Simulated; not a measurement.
Consider a (11-20) superlattice of 1 layers of GaP and 1 of GaAs (both in the wurtzite type), in-plane lattice that of GaAs; the cell holds Ga4P2As2 (GaP and GaAs held in this type, which need not be the stable form).

The numbers are results of PBE (plane waves to 420 eV, PAW), not measurements. Spin–orbit coupling is left out; PBE gaps are too small against experiment. Its k-point mesh 5×5×8, Fermi–Dirac width 0.01 eV.

### Question
Predict its period and gap.

### Answer
The period is 3.93 Å, the in-plane lattice vector comes out as 7.013 Å and the strain of bulk GaP held on this lattice, in plane and along the normal comes out as +4.32 and +4.35 %, then -1.72 %. The PBE gap of the superlattice over the mesh and listed points off it is 0.41 eV.
